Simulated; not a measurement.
Take Ta in the bcc (W type) structure (space group Im-3m, No. 229; a = 3.321 Å; relaxed with 0.1 eV smearing) as the base. Axes: x, y, z lie along the cube axes.

Method: plane-wave PAW DFT at the PBE level (unnamed code 420 eV), no spin-orbit coupling, earlier PAW set.

A first run, uniaxial strain ε_xx = −1.32 %, gives secant values C11 ≈ 270 GPa and C12 ≈ 170 GPa from its stress. A second run applies uniaxial stress, 2 GPa compression along x.

Problem. What does linear elasticity predict for Young's modulus in the second run, and what does the run give?

Solution. Linear elasticity: (C11 − C12)(C11 + 2 C12)/(C11 + C12) = 140 GPa. The run gives 140 GPa; any difference comes from nonlinear terms at these strains and numerical noise.

Stability under load was not tested beyond the relaxation. The final runs are not spin-polarised.
